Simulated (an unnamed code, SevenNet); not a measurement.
For Li₂O₂ (P6₃/mmc, No. 194), the machine-learned potential SevenNet-0 (trained on PBE and PBE+U data) gives:

- lattice parameter a: 3.178 Å
- c axis length: 7.712 Å

### Question
What does r²SCAN-D4 (PAW; the unnamed code) give for the same quantities?

### Answer

- lattice constant a: 3.102 Å (shrinks by 2.4 %)
- lattice parameter c: 7.570 Å (shrinks by 1.8 %)

Changes are worked out from the printed values.

Unless a cell is named, each level is at its own relaxed cell (SevenNet-0 8.43, r²SCAN-D4 7.89 Å³/atom).

Caveats: the relaxation could not lower the start's symmetry, so the cell can be a saddle point above a distorted one (SevenNet-0, r²SCAN-D4). The unnamed code's density-functional and Hartree–Fock values are scalar-relativistic unless marked +SOC, with PAW data made under PBE.
